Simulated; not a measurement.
Start of a relaxation of graphene-covered Cu-slab on WS2 (a run towards one local minimum of the spacing) (WS2 trigonal-prismatic (1H); the planes next to the gap being S below and C above; layers strained to one cell):

```xyz
93
Lattice="8.3589 0.0000 0.0000 -4.1794 7.2390 0.0000 0.0000 0.0000 33.2600" Properties=species:S:1:pos:R:3 pbc="T T T"
S      1.7912     0.3447     9.0000
S      1.1941     3.4471     9.0000
S      0.5971     6.5496     9.0000
S      4.1794     2.4130     9.0000
S      3.5824     5.5154     9.0000
S      7.1647     1.3789     9.0000
S     -1.7912     4.4813     9.0000
W      0.5971     1.7236    10.5700
W      0.0000     4.8260    10.5700
W      3.5824     0.6894    10.5700
W      2.9853     3.7919    10.5700
W      2.3882     6.8943    10.5700
W      5.9706     2.7577    10.5700
W     -2.9853     5.8601    10.5700
S      1.7912     0.3447    12.1400
S      1.1941     3.4471    12.1400
S      0.5971     6.5496    12.1400
S      4.1794     2.4130    12.1400
S      3.5824     5.5154    12.1400
S      7.1647     1.3789    12.1400
S     -1.7912     4.4813    12.1400
C      6.2692     3.6195    15.0400
C     -2.0897     6.0325    15.0400
C      0.0000     0.0000    15.0400
C      0.0000     2.4130    15.0400
C      0.0000     4.8260    15.0400
C      2.0897     1.2065    15.0400
C      2.0897     3.6195    15.0400
C      2.0897     6.0325    15.0400
C      4.1794     0.0000    15.0400
C      4.1794     2.4130    15.0400
C      4.1794     4.8260    15.0400
C      6.2692     1.2065    15.0400
C     -0.6966     3.6195    15.0400
C     -0.6966     6.0325    15.0400
C     -2.7863     7.2390    15.0400
C      1.3931     2.4130    15.0400
C      1.3931     4.8260    15.0400
C      3.4829     1.2065    15.0400
C      3.4829     3.6195    15.0400
C      3.4829     6.0325    15.0400
C      1.3931     7.2390    15.0400
C      5.5726     2.4130    15.0400
C     -2.7863     4.8260    15.0400
C     -0.6966     1.2065    15.0400
Cu     6.2692     3.6195    18.1400
Cu    -2.0897     6.0325    18.1400
Cu     0.0000     0.0000    18.1400
Cu     0.0000     2.4130    18.1400
Cu     0.0000     4.8260    18.1400
Cu     2.0897     1.2065    18.1400
Cu     2.0897     3.6195    18.1400
Cu     2.0897     6.0325    18.1400
Cu     4.1794     0.0000    18.1400
Cu     4.1794     2.4130    18.1400
Cu     4.1794     4.8260    18.1400
Cu     6.2692     1.2065    18.1400
Cu    -1.3932     4.8260    20.1800
Cu    -1.3932     7.2390    20.1800
Cu     0.6966     1.2065    20.1800
Cu     0.6966     3.6195    20.1800
Cu     0.6966     6.0325    20.1800
Cu     2.7863     2.4130    20.1800
Cu     2.7863     4.8260    20.1800
Cu     2.7863     7.2390    20.1800
Cu     4.8760     1.2065    20.1800
Cu     4.8760     3.6195    20.1800
Cu    -3.4829     6.0325    20.1800
Cu    -1.3932     2.4130    20.1800
Cu    -0.6966     3.6195    22.2200
Cu    -0.6966     6.0325    22.2200
Cu    -2.7863     7.2390    22.2200
Cu     1.3931     2.4130    22.2200
Cu     1.3931     4.8260    22.2200
Cu     3.4829     1.2065    22.2200
Cu     3.4829     3.6195    22.2200
Cu     3.4829     6.0325    22.2200
Cu     1.3931     7.2390    22.2200
Cu     5.5726     2.4130    22.2200
Cu    -2.7863     4.8260    22.2200
Cu    -0.6966     1.2065    22.2200
Cu     6.2692     3.6195    24.2600
Cu    -2.0897     6.0325    24.2600
Cu     0.0000     0.0000    24.2600
Cu     0.0000     2.4130    24.2600
Cu     0.0000     4.8260    24.2600
Cu     2.0897     1.2065    24.2600
Cu     2.0897     3.6195    24.2600
Cu     2.0897     6.0325    24.2600
Cu     4.1794     0.0000    24.2600
Cu     4.1794     2.4130    24.2600
Cu     4.1794     4.8260    24.2600
Cu     6.2692     1.2065    24.2600
```

Calculation: PBE+D3(BJ) (plane waves to 420 eV, PAW). Spin–orbit coupling is left out. Its k-point mesh 5×5×1, Fermi–Dirac width 0.05 eV. A dipole correction is on.

Held fixed: the whole cell; x and y of atoms 70, 71, 72, 73, 74, 75, 76, 77, 78, 79, 80, 81, 82, 83, 84, 85, 86, 87, 88, 89, 90, 91, 92, 93 are held; free forces relaxed under 0.02 eV/Å.

Task: What does it relax into, and how much energy is released?

Result: The energy falls by 1.339 eV, and the end has space group P3, which the start had and the run cannot lower; the largest move of an atom within the cell is 0.456 Å (S3).

```xyz
93
Lattice="8.3589 0.0000 0.0000 -4.1794 7.2390 0.0000 0.0000 0.0000 33.2600" Properties=species:S:1:pos:R:3 pbc="T T T"
S      1.7915     0.3446     8.5446
S      1.1942     3.4462     8.5437
S      0.5978     6.5501     8.5437
S      4.1794     2.4130     8.5445
S      3.5821     5.5152     8.5446
S      7.1647     1.3792     8.5446
S     -1.7920     4.4817     8.5437
W      0.5970     1.7236    10.1207
W      0.0000     4.8260    10.1188
W      3.5830     0.6890    10.1205
W      2.9846     3.7916    10.1205
W      2.3883     6.8943    10.1207
W      5.9707     2.7584    10.1205
W     -2.9853     5.8602    10.1207
S      1.7924     0.3446    11.6938
S      1.1921     3.4477    11.6933
S      0.5976     6.5475    11.6933
S      4.1794     2.4130    11.6936
S      3.5817     5.5145    11.6938
S      7.1643     1.3800    11.6938
S     -1.7897     4.4827    11.6933
C      6.2691     3.6191    15.0031
C     -2.0900     6.0325    15.0068
C      0.0000     0.0000    15.0428
C      0.0001     2.4127    15.0068
C      0.0000     4.8260    14.9643
C      2.0897     1.2066    15.0292
C      2.0901     3.6196    15.0031
C      2.0899     6.0328    15.0068
C      4.1791     0.0003    15.0031
C      4.1794     2.4130    15.0311
C      4.1796     4.8260    15.0292
C      6.2691     1.2064    15.0292
C     -0.6964     3.6190    14.9800
C     -0.6970     6.0326    14.9800
C     -2.7864     7.2387    15.0335
C      1.3936     2.4128    15.0123
C      1.3935     4.8264    14.9800
C      3.4828     1.2064    15.0231
C      3.4829     3.6196    15.0231
C      3.4827     6.0328    15.0335
C      1.3931     7.2395    15.0123
C      5.5727     2.4130    15.0231
C     -2.7867     4.8258    15.0123
C     -0.6962     1.2065    15.0335
Cu     6.2695     3.6200    18.2211
Cu    -2.0892     6.0321    18.2214
Cu     0.0000     0.0000    18.2224
Cu     0.0001     2.4136    18.2214
Cu     0.0000     4.8260    18.2196
Cu     2.0900     1.2062    18.2219
Cu     2.0891     3.6195    18.2211
Cu     2.0892     6.0323    18.2214
Cu     4.1797    -0.0005    18.2211
Cu     4.1794     2.4130    18.2219
Cu     4.1791     4.8259    18.2219
Cu     6.2693     1.2069    18.2219
Cu    -1.3929     4.8260    20.3539
Cu    -1.3931     7.2390    20.3536
Cu     0.6965     1.2066    20.3534
Cu     0.6965     3.6197    20.3539
Cu     0.6965     6.0323    20.3539
Cu     2.7862     2.4131    20.3533
Cu     2.7862     4.8260    20.3536
Cu     2.7862     7.2389    20.3534
Cu     4.8759     1.2064    20.3533
Cu     4.8762     3.6195    20.3533
Cu    -3.4827     6.0325    20.3534
Cu    -1.3931     2.4131    20.3536
Cu    -0.6966     3.6195    22.4636
Cu    -0.6966     6.0325    22.4636
Cu    -2.7863     7.2390    22.4631
Cu     1.3931     2.4130    22.4632
Cu     1.3931     4.8260    22.4636
Cu     3.4829     1.2065    22.4631
Cu     3.4829     3.6195    22.4631
Cu     3.4829     6.0325    22.4631
Cu     1.3931     7.2390    22.4632
Cu     5.5726     2.4130    22.4631
Cu    -2.7863     4.8260    22.4632
Cu    -0.6966     1.2065    22.4631
Cu     6.2692     3.6195    24.6052
Cu    -2.0897     6.0325    24.6052
Cu     0.0000     0.0000    24.6052
Cu     0.0000     2.4130    24.6052
Cu     0.0000     4.8260    24.6054
Cu     2.0897     1.2065    24.6051
Cu     2.0897     3.6195    24.6052
Cu     2.0897     6.0325    24.6052
Cu     4.1794     0.0000    24.6052
Cu     4.1794     2.4130    24.6051
Cu     4.1794     4.8260    24.6051
Cu     6.2692     1.2065    24.6051
```
